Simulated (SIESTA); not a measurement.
## A short convergence ladder for ZrN (Fm-3m, 2 atoms in the cell)

```
ZrN
1.0
    0.00000     2.28313     2.28313
    2.28313     0.00000     2.28313
    2.28313     2.28313     0.00000
Zr N
1 1
Direct
  0.00000   0.00000   0.00000
  0.50000   0.50000   0.50000
```

Base method: GGA PBE, numerical atomic orbitals DZP, PseudoDojo PBE standard norm-conserving potentials (rewritten from UPF to PSML) (SIESTA).

Base settings: XC.functional = GGA; XC.authors = PBE; potentials = PseudoDojo PBE standard; PAO.BasisSize = DZP; PAO.EnergyShift = 0.01 Ry; MeshCutoff = 300 Ry; kgrid.MonkhorstPack = 6 6 6; OccupationFunction = MP; OccupationMPOrder = 0; ElectronicTemperature = 0.1 eV.

Core times come from one kind of shared machine, to one figure; runs under 30 s give none.

**The force threshold of a relaxation**

On ZrN (I4mm, 2 atoms in the cell): one atom moved by 0.15 angstrom.

In this ladder: MD.TypeOfRun = FIRE; MD.Steps = 40.

The mesh stays at the base's, so the ladder's end is converged at best in this setting alone.

Only quantities that move along the ladder and can be compared are tabulated.

| MD.MaxForceTol | largest force left (eV/Å) | relaxation steps | core time / last (rough) |
|---|---|---|---|
| 0.2 eV/Ang | 0.0208 | 3 | 0.2 |
| 0.1 eV/Ang | 0.0208 | 3 | 0.2 |
| 0.05 eV/Ang | 0.0208 | 3 | 0.1 |
| 0.03 eV/Ang | 0.0208 | 3 | 0.2 |
| 0.02 eV/Ang | 0.0115 | 16 | 0.7 |
| 0.01 eV/Ang | 0.0100 | 21 | 0.8 |
| 0.005 eV/Ang | 0.0049 | 27 | 0.9 |
| 0.002 eV/Ang | 0.0020 | 29 | 1 |

The largest force left is capped by the threshold itself, so it has no converged value of its own to reach. The four loosest thresholds all stop after the same 3 steps, since the force there is already below each of them.

On the base run: the starting cell has typed, rounded lattice constants, without a prior relaxation at this level. Its lattice was rescaled by up to half a per cent. Values carry the incompleteness of an atom-centred basis. In the base run, with a pressure of about 7 GPa the cell is away from its equilibrium volume at this level.

Left out of this page: 1 run of the series failed or unconverged.
